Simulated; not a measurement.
# (CdS)6/(ScAs)6 rock salt (001) superlattice on BaO (CdS and ScAs held in this type, which need not be the stable form)

A (001) superlattice of 6 layers of CdS and 6 of ScAs (both in the rock salt type), in-plane lattice that of BaO; the cell holds Cd6S6Sc6As6 (CdS and ScAs held in this type, which need not be the stable form).

These are PBE (plane waves to 420 eV, PAW) values and carry that method's errors. Scalar-relativistic, without spin–orbit coupling. Its k-point mesh 9×9×1, Fermi–Dirac width 0.05 eV.

period: 32.74 Å
in-plane lattice vector: 3.941 Å
strain of bulk CdS held on this lattice, in plane and along the normal: +1.43 %, then -1.15 %
strain of bulk ScAs held on this lattice, in plane and along the normal: +1.64 %, then -0.57 %
PBE gap of the superlattice by band count: none or nearly none, so that it is metallic at this level
band offsets: not given, since the middle of a layer isn't like its bulk (the averaged potential bends, or planes rumple or pair)

```
CELL_PARAMETERS angstrom
      3.94120     0.00000     0.00000
      0.00000     3.94120     0.00000
      0.00000     0.00000    32.73546
ATOMIC_POSITIONS crystal
  Cd 0.00000 0.00000 0.00146
  S  0.50000 0.50000 0.00060
  Cd 0.50000 0.50000 0.08470
  S  0.00000 0.00000 0.08380
  Cd 0.00000 0.00000 0.16749
  S  0.50000 0.50000 0.16732
  Cd 0.50000 0.50000 0.25049
  S  0.00000 0.00000 0.25065
  Cd 0.00000 0.00000 0.33327
  S  0.50000 0.50000 0.33417
  Cd 0.50000 0.50000 0.41651
  S  0.00000 0.00000 0.41738
  Sc 0.00000 0.00000 0.49906
  As 0.50000 0.50000 0.50101
  Sc 0.50000 0.50000 0.58431
  As 0.00000 0.00000 0.58349
  Sc 0.00000 0.00000 0.66705
  As 0.50000 0.50000 0.66748
  Sc 0.50000 0.50000 0.75092
  As 0.00000 0.00000 0.75049
  Sc 0.00000 0.00000 0.83366
  As 0.50000 0.50000 0.83448
  Sc 0.50000 0.50000 0.91892
  As 0.00000 0.00000 0.91696
```
